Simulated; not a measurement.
Consider this model of amorphous alumina (Al48O72).

```
Al2O3
1.0
   10.81121     0.01632     0.16921
    0.01632    10.66114    -0.01179
    0.16921    -0.01179    10.71098
Al O
48 72
Direct
  0.50975   0.23034   0.54958
  0.22108   0.99921   0.10390
  0.50867   0.70183   0.53128
  0.50002   0.06084   0.21920
  0.74060   0.30756   0.36732
  0.76846   0.79354   0.57207
  0.73605   0.35387   0.67222
  0.49384   0.36857   0.25232
  0.22537   0.29813   0.59385
  0.02973   0.14408   0.22390
  0.16398   0.90074   0.85973
  0.27825   0.22452   0.31471
  0.47748   0.08079   0.96023
  0.27481   0.76444   0.62369
  0.84407   0.94592   0.80121
  0.31385   0.83163   0.33450
  0.34960   0.48053   0.65715
  0.21330   0.72117   0.12082
  0.88817   0.53148   0.51948
  0.55664   0.94716   0.43211
  0.00627   0.71123   0.68659
  0.73400   0.96766   0.06255
  0.00365   0.42122   0.29245
  0.07029   0.93389   0.44582
  0.23767   0.52174   0.86960
  0.73465   0.23489   0.07774
  0.48250   0.36311   0.94197
  0.31410   0.53913   0.37919
  0.03675   0.37020   0.01405
  0.69305   0.72607   0.99005
  0.23500   0.21538   0.86778
  0.97821   0.18082   0.48066
  0.75521   0.48023   0.16122
  0.97924   0.65478   0.95357
  0.79508   0.04739   0.32669
  0.54122   0.67848   0.24440
  0.97498   0.86079   0.19002
  0.73371   0.07828   0.62032
  0.03372   0.12516   0.71654
  0.28812   0.03939   0.58051
  0.99475   0.10243   0.97376
  0.01964   0.40041   0.74386
  0.55494   0.85286   0.75682
  0.07875   0.67453   0.40367
  0.26097   0.43736   0.11581
  0.55342   0.58817   0.75914
  0.77124   0.44243   0.89586
  0.43741   0.84422   0.02806
  0.56535   0.71115   0.87724
  0.47259   0.93676   0.88077
  0.81846   0.92292   0.20245
  0.46494   0.06308   0.54411
  0.41094   0.21568   0.89850
  0.71911   0.94271   0.50421
  0.65148   0.35516   0.19460
  0.97460   0.04150   0.34943
  0.60382   0.84994   0.07865
  0.06140   0.74734   0.83877
  0.48893   0.55737   0.60919
  0.01254   0.99005   0.84170
  0.64618   0.33362   0.95221
  0.23131   0.90812   0.70571
  0.04940   0.23568   0.85412
  0.11031   0.74096   0.55640
  0.21996   0.15115   0.70469
  0.21558   0.35163   0.97633
  0.39461   0.31494   0.63055
  0.80856   0.19215   0.23411
  0.25885   0.83401   0.98755
  0.02630   0.72523   0.09761
  0.42865   0.40628   0.09371
  0.67027   0.62324   0.14104
  0.27231   0.62815   0.73019
  0.03224   0.26875   0.34631
  0.20649   0.86871   0.21419
  0.42248   0.48177   0.83649
  0.00894   0.81186   0.34805
  0.57679   0.30953   0.41598
  0.60563   0.10266   0.07162
  0.02407   0.52226   0.41861
  0.57930   0.76445   0.39058
  0.43240   0.94357   0.32352
  0.43202   0.20783   0.25571
  0.04456   0.50169   0.90067
  0.85984   0.35693   0.77981
  0.40582   0.73997   0.16605
  0.84096   0.67953   0.48341
  0.83965   0.44499   0.29427
  0.19649   0.12634   0.21716
  0.96885   0.54880   0.66606
  0.19875   0.39982   0.74281
  0.79042   0.40087   0.52306
  0.68066   0.96298   0.74273
  0.23430   0.92542   0.46008
  0.04043   0.28211   0.60754
  0.08345   0.45129   0.15315
  0.25390   0.18337   0.47182
  0.79879   0.85810   0.94417
  0.63879   0.72598   0.65032
  0.25029   0.58467   0.02747
  0.47398   0.53471   0.31224
  0.67321   0.48104   0.76373
  0.82337   0.10239   0.99236
  0.84724   0.39302   0.04193
  0.34813   0.70305   0.46103
  0.39556   0.00764   0.09326
  0.28106   0.39244   0.28153
  0.44072   0.82343   0.63407
  0.25965   0.46170   0.51643
  0.20266   0.06509   0.94589
  0.04505   0.04678   0.56412
  0.80895   0.16447   0.46888
  0.01461   0.22463   0.08474
  0.64181   0.21906   0.65062
  0.88416   0.82426   0.68421
  0.03777   0.99379   0.10614
  0.81553   0.61073   0.93921
  0.63031   0.04659   0.31793
  0.20700   0.64557   0.29346
  0.86520   0.09642   0.71239
```

Methods: PBE, scalar-relativistic without spin-orbit coupling; r2SCAN, scalar-relativistic without spin-orbit coupling; HSE06, scalar-relativistic without spin-orbit coupling. Neutral PBE cell, which sets geometry, pressure and energy: sampling: a 2×2×2 Γ-centred mesh; Fermi-Dirac width 0.02 eV; no spin polarisation. Exact exchange is cut at the faces of this 11 Å cell, which leaves hybrid gaps a finite-size error.

A CHGNet melt-quench gave the starting glass, which DFT then relaxed. O atoms were pushed apart during the dynamics, to hinder bonds among them. The hot cell started wider than the set density and was brought back towards it in steps. It is the lowest in DFT energy of 8 quenches. It is a model cell: composition and starting density were chosen by hand, and all elements were melted together. No dispersion term was used. The simulated quench is rapid and tends to freeze in more defects than a deposited or slowly cooled glass has. Values belong to this one cell and scatter from quench to quench. Volume and shape were free in the relaxation.

Give the pressure, the energy against reference phases and the spacing of the highest filled and lowest empty levels.


```json
{
 "Pressure on a 2×2×2 Γ-centred mesh": "0.03 GPa",
 "Largest force and stress component on that mesh (the relaxation ran on the zone centre alone)": "0.03 eV/Å and 0.1 GPa",
 "Energy relative to corundum (lowest mix at this level among the phases computed, not always the ambient ones)": "0.147 eV/atom",
 "Level gap on a 2×2×2 Γ-centred mesh (PBE)": "3.61 eV",
 "Level gap at the zone centre (PBE)": "3.61 eV",
 "Level gap at the zone centre (r2SCAN)": "4.29 eV",
 "Level gap at the zone centre (HSE06)": "5.34 eV",
 "Distance between the nearest levels spread over more than a fifth of the atoms or a third of the atoms of their main element (six at least) (PBE, zone centre)": "4.12 eV"
}
```

At PBE and the zone centre, how localised are the states just below and above the Fermi level (participation number: the atoms over which a state spreads)?

The highest filled state is spread over 3.7 atoms' worth, largest on O67, with weights by element (charge in smoothed Voronoi cells) O 0.95, Al 0.05. The lowest empty state is spread over 90.2 atoms' worth, largest on Al33, with weights by element (charge in smoothed Voronoi cells) O 0.59, Al 0.41.

At PBE the levels at the filled edge of the gap are localised (band-tail or defect states), and the nearest spread-out levels lie 4.1 eV apart at the zone centre.

Neighbours within Al-Al 2.66 Å, Al-O 2.34 Å, O-O 1.58 Å count as bonded. Two cations that share two anions don't count as bonded, nor two that share one unless they lie closer than Al-Al 2.59 Å.

Added carriers, by the program with PBE, scalar-relativistic without spin-orbit coupling on the zone centre alone. Charged cells keep the cell fixed and stand in a uniform background, with no image correction, at a width of 0.01 eV; where the count is odd the moment is locked at 1 μB, unless the neutral cell bore moments. Each starts from the undistorted neutral geometry alone. PBE's self-interaction favours spread-out carriers, so it can miss traps that a hybrid finds.

What happens at PBE when the cell takes an extra electron and the atoms relax?

Relaxation lowers the charged cell by 0.03 eV. The largest moves are Al33 0.02 Å, O70 0.02 Å, O61 0.02 Å, O117 0.02 Å. The level that holds the added charge spreads over 83.4 atoms' worth, most on Al33 (weight 0.04): a carrier spread over the cell. No bond crosses its cut-off with a change of over 0.15 Å (metal-metal contacts aside). Made neutral again at that geometry, the cell lies +0.03 eV from the neutral start.

What happens at PBE when the cell takes a hole and the atoms relax?

Relaxation lowers the charged cell by 0.12 eV. The largest moves are O67 0.07 Å, Al17 0.06 Å, O109 0.05 Å, O86 0.05 Å. The level that was emptied spreads over 8.4 atoms' worth, most on O67 (weight 0.24): a partly localised carrier. No bond crosses its cut-off with a change of over 0.15 Å (metal-metal contacts aside). Made neutral again at that geometry, the cell lies +0.28 eV from the neutral start.
